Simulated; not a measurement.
Start from PtS2 in the CdI2 type structure (space group P-3m1, No. 164; a = 3.584 Å, c = 4.656 Å; layered, stacked along the Cartesian z axis).

Level of theory: PBE-D3(BJ) (PAW, no spin-orbit coupling).

For the base:

- Volume per atom = 17.26 Å³
- c/a ratio = 1.299

Perturbation: cell and atoms relaxed at a pressure of 3 GPa.

Question: What happens to the volume per atom and c/a ratio?

Answer: The volume per atom falls by 0.91 Å³ to 16.35 Å³; the c/a ratio shrinks by 0.055 to 1.244.

Load acts through the strain it causes; cell and atoms are relaxed under it. Stability against distortions was not tested. All final runs are without spin polarisation.
